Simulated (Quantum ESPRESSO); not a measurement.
Quantum ESPRESSO 7.5, DFT, PBE, plane waves, PseudoDojo 0.5 standard norm-conserving PBE (local tails restored to the Coulomb form): rock-salt MgO, 2 atoms. Basis and mesh were picked for this test and aren't claimed converged.

- cell: 2.98, 2.98, 2.98 Å; 60, 60, 60°
- task: phonons by DFPT
- k mesh: 10×10×10
- ecutwfc: 84 Ry
- ecutrho: 336 Ry
- occupations: fixed
- conv_thr: 1e-12 Ry
- tprnfor: true
- tstress: false
- tr2_ph: 1e-14
- q: [0.25, 0, 0] 2π/alat, Cartesian
- k-points computed: 360
- bands: 8
- electrons: 16
- G-vectors of the density: 13323
- FFT grid: 36×36×36
- symmetry operations: 48

It runs on a single node (AMD EPYC (Zen 5), 96 cores on 1 socket, no SMT, 12 L3 cache groups; 94 cores' worth of CPU time may be used).

Times are wall-clock medians of two to five runs, from launch to exit, with nothing else on the machine. Unless noted, each process is bound to its own block of adjacent cores. The times hold for this build (conda-forge: Open MPI 5.0, OpenMP, OpenBLAS 0.3.34 (pthreads), FFTW, ScaLAPACK, ELPA). Scratch files lie in a memory file system. A preparatory run goes ahead and isn't timed.

First run (32 ranks, -nk 16, alpha_mix(1) = 0.7 (default)):

```
     init_run     :      0.05s CPU      0.05s WALL (       1 calls)
     electrons    :      0.32s CPU      0.34s WALL (       1 calls)

     Called by init_run:
     wfcinit      :      0.00s CPU      0.00s WALL (       1 calls)
     potinit      :      0.01s CPU      0.01s WALL (       1 calls)
     hinit0       :      0.03s CPU      0.03s WALL (       1 calls)

     Called by electrons:
     c_bands      :      0.32s CPU      0.34s WALL (       1 calls)
     v_of_rho     :      0.01s CPU      0.01s WALL (       2 calls)

     Called by c_bands:
     init_us_2    :      0.06s CPU      0.06s WALL (     492 calls)
     cegterg      :      0.27s CPU      0.29s WALL (      24 calls)

     Called by *egterg:
     cdiaghg      :      0.01s CPU      0.02s WALL (     228 calls)
     h_psi        :      6.86s CPU      7.15s WALL (    7428 calls)
     g_psi        :      0.00s CPU      0.00s WALL (     204 calls)

     Called by h_psi:
     h_psi:calbec :      0.16s CPU      0.17s WALL (    7428 calls)
     vloc_psi     :      6.55s CPU      6.82s WALL (    7428 calls)
     add_vuspsi   :      0.11s CPU      0.11s WALL (    7428 calls)

     General routines
     calbec       :      0.16s CPU      0.17s WALL (    7836 calls)
     fft          :      0.19s CPU      0.21s WALL (     581 calls)
     ffts         :      0.01s CPU      0.01s WALL (      96 calls)
     fftw         :      7.04s CPU      7.34s WALL (  101988 calls)
     davcio       :      0.05s CPU      0.07s WALL (    2567 calls)

     Parallel routines

     PHONON       :      9.48s CPU     10.07s WALL

     INITIALIZATION:
     phq_setup    :      0.02s CPU      0.02s WALL (       1 calls)
     phq_init     :      0.05s CPU      0.06s WALL (       1 calls)

     phq_init     :      0.05s CPU      0.06s WALL (       1 calls)
     set_drhoc    :      0.01s CPU      0.01s WALL (       3 calls)
     init_vloc    :      0.03s CPU      0.03s WALL (       2 calls)
     init_us_1    :      0.00s CPU      0.00s WALL (       2 calls)
     init_us_2    :      0.06s CPU      0.06s WALL (     492 calls)

     DYNAMICAL MATRIX:
     dynmat0      :      0.01s CPU      0.01s WALL (       1 calls)
     dynmat_us    :      0.01s CPU      0.01s WALL (       1 calls)
     d2ionq       :      0.00s CPU      0.00s WALL (       1 calls)
     dynmatcc     :      0.00s CPU      0.01s WALL (       1 calls)
     phqscf       :      8.79s CPU      9.33s WALL (       1 calls)
     dynmatrix    :      0.00s CPU      0.00s WALL (       1 calls)

     phqscf       :      8.79s CPU      9.33s WALL (       1 calls)
     solve_linter :      8.77s CPU      9.31s WALL (       4 calls)
     dfpt_kernel  :      8.64s CPU      9.15s WALL (       4 calls)
     sth_kernel   :      8.34s CPU      8.69s WALL (      29 calls)
     h_prec       :      0.00s CPU      0.01s WALL (     348 calls)
     apply_dpot_b :      0.54s CPU      0.57s WALL (     420 calls)
     ortho        :      0.01s CPU      0.01s WALL (     492 calls)
     cgsolve      :      6.97s CPU      7.25s WALL (     492 calls)
     incdrhoscf   :      0.68s CPU      0.72s WALL (     492 calls)
     dv_of_drho   :      0.10s CPU      0.16s WALL (      41 calls)
     mix_pot      :      0.02s CPU      0.07s WALL (      29 calls)
     drhodv       :      0.02s CPU      0.02s WALL (       4 calls)
     psymdvscf    :      0.15s CPU      0.17s WALL (      29 calls)
     com_dvloc    :      0.01s CPU      0.01s WALL (      96 calls)
     addcore      :      0.01s CPU      0.01s WALL (      48 calls)

     dvqpsi_us    :      0.10s CPU      0.11s WALL (      72 calls)
     dvqpsi_us_on :      0.00s CPU      0.01s WALL (      72 calls)

     add_vuspsi   :      0.11s CPU      0.11s WALL (    7428 calls)

      General routines
     calbec       :      0.16s CPU      0.17s WALL (    7836 calls)
     fft          :      0.19s CPU      0.21s WALL (     581 calls)
     ffts         :      0.01s CPU      0.01s WALL (      96 calls)
     fftw         :      7.04s CPU      7.34s WALL (  101988 calls)
     davcio       :      0.05s CPU      0.07s WALL (    2567 calls)
     write_rec    :      0.01s CPU      0.02s WALL (      33 calls)

      Additional routines
     ch_psi       :      6.85s CPU      7.12s WALL (    7176 calls)
     last         :      0.18s CPU      0.18s WALL (    7176 calls)
     Hesh         :      0.02s CPU      0.02s WALL (    7176 calls)
     ch_psi_all_k :      0.15s CPU      0.15s WALL (    7176 calls)
     h_psi_bgrp   :      6.87s CPU      7.15s WALL (    7428 calls)
     h_psi        :      6.86s CPU      7.15s WALL (    7428 calls)
     h_psi:pot    :      6.84s CPU      7.12s WALL (    7428 calls)
     h_psi:calbec :      0.16s CPU      0.17s WALL (    7428 calls)
     s_psi_bgrp   :      0.04s CPU      0.04s WALL (   14844 calls)

     PHONON       :      9.48s CPU     10.07s WALL
```

Second run:

```
     init_run     :      0.04s CPU      0.05s WALL (       1 calls)
     electrons    :      0.33s CPU      0.35s WALL (       1 calls)

     Called by init_run:
     wfcinit      :      0.00s CPU      0.00s WALL (       1 calls)
     potinit      :      0.00s CPU      0.01s WALL (       1 calls)
     hinit0       :      0.03s CPU      0.03s WALL (       1 calls)

     Called by electrons:
     c_bands      :      0.33s CPU      0.35s WALL (       1 calls)
     v_of_rho     :      0.01s CPU      0.01s WALL (       2 calls)

     Called by c_bands:
     init_us_2    :      0.07s CPU      0.08s WALL (     636 calls)
     cegterg      :      0.27s CPU      0.28s WALL (      24 calls)

     Called by *egterg:
     cdiaghg      :      0.02s CPU      0.02s WALL (     228 calls)
     h_psi        :      9.48s CPU      9.98s WALL (   10178 calls)
     g_psi        :      0.00s CPU      0.00s WALL (     204 calls)

     Called by h_psi:
     h_psi:calbec :      0.23s CPU      0.24s WALL (   10178 calls)
     vloc_psi     :      9.04s CPU      9.53s WALL (   10178 calls)
     add_vuspsi   :      0.15s CPU      0.16s WALL (   10178 calls)

     General routines
     calbec       :      0.22s CPU      0.24s WALL (   10586 calls)
     fft          :      0.22s CPU      0.23s WALL (     757 calls)
     ffts         :      0.01s CPU      0.01s WALL (      96 calls)
     fftw         :      9.71s CPU     10.23s WALL (  143174 calls)
     davcio       :      0.06s CPU      0.10s WALL (    3575 calls)

     Parallel routines

     PHONON       :     12.97s CPU     13.92s WALL

     INITIALIZATION:
     phq_setup    :      0.02s CPU      0.02s WALL (       1 calls)
     phq_init     :      0.05s CPU      0.06s WALL (       1 calls)

     phq_init     :      0.05s CPU      0.06s WALL (       1 calls)
     set_drhoc    :      0.01s CPU      0.01s WALL (       3 calls)
     init_vloc    :      0.03s CPU      0.03s WALL (       2 calls)
     init_us_1    :      0.00s CPU      0.00s WALL (       2 calls)
     init_us_2    :      0.07s CPU      0.08s WALL (     636 calls)

     DYNAMICAL MATRIX:
     dynmat0      :      0.01s CPU      0.01s WALL (       1 calls)
     dynmat_us    :      0.01s CPU      0.01s WALL (       1 calls)
     d2ionq       :      0.00s CPU      0.00s WALL (       1 calls)
     dynmatcc     :      0.00s CPU      0.01s WALL (       1 calls)
     phqscf       :     12.27s CPU     13.18s WALL (       1 calls)
     dynmatrix    :      0.00s CPU      0.00s WALL (       1 calls)

     phqscf       :     12.27s CPU     13.18s WALL (       1 calls)
     solve_linter :     12.26s CPU     13.15s WALL (       4 calls)
     dfpt_kernel  :     12.13s CPU     13.00s WALL (       4 calls)
     sth_kernel   :     11.70s CPU     12.35s WALL (      41 calls)
     h_prec       :      0.01s CPU      0.01s WALL (     492 calls)
     apply_dpot_b :      0.76s CPU      0.81s WALL (     612 calls)
     ortho        :      0.02s CPU      0.02s WALL (     684 calls)
     cgsolve      :      9.74s CPU     10.26s WALL (     684 calls)
     incdrhoscf   :      0.94s CPU      1.00s WALL (     684 calls)
     dv_of_drho   :      0.15s CPU      0.23s WALL (      57 calls)
     mix_pot      :      0.03s CPU      0.10s WALL (      41 calls)
     drhodv       :      0.02s CPU      0.02s WALL (       4 calls)
     psymdvscf    :      0.20s CPU      0.23s WALL (      41 calls)
     com_dvloc    :      0.01s CPU      0.01s WALL (      96 calls)
     addcore      :      0.00s CPU      0.01s WALL (      48 calls)

     dvqpsi_us    :      0.10s CPU      0.11s WALL (      72 calls)
     dvqpsi_us_on :      0.00s CPU      0.01s WALL (      72 calls)

     add_vuspsi   :      0.15s CPU      0.16s WALL (   10178 calls)

      General routines
     calbec       :      0.22s CPU      0.24s WALL (   10586 calls)
     fft          :      0.22s CPU      0.23s WALL (     757 calls)
     ffts         :      0.01s CPU      0.01s WALL (      96 calls)
     fftw         :      9.71s CPU     10.23s WALL (  143174 calls)
     davcio       :      0.06s CPU      0.10s WALL (    3575 calls)
     write_rec    :      0.01s CPU      0.03s WALL (      45 calls)

      Additional routines
     ch_psi       :      9.56s CPU     10.07s WALL (    9926 calls)
     last         :      0.25s CPU      0.26s WALL (    9926 calls)
     Hesh         :      0.03s CPU      0.03s WALL (    9926 calls)
     ch_psi_all_k :      0.21s CPU      0.22s WALL (    9926 calls)
     h_psi_bgrp   :      9.49s CPU      9.99s WALL (   10178 calls)
     h_psi        :      9.48s CPU      9.98s WALL (   10178 calls)
     h_psi:pot    :      9.44s CPU      9.95s WALL (   10178 calls)
     h_psi:calbec :      0.23s CPU      0.24s WALL (   10178 calls)
     s_psi_bgrp   :      0.05s CPU      0.05s WALL (   20536 calls)

     PHONON       :     12.97s CPU     13.92s WALL
```

Which of these changes turns the first timing block into the second?
A. -nk 1
B. alpha_mix(1) = 0.2
C. -nk 2

B, alpha_mix(1) = 0.2. The largest move is in solving the linear systems (cgsolve): 7.2 s to 10 s. The other changes gave 22 s (-nk 2), 52 s (-nk 1), against 15 s here and 11 s at first.
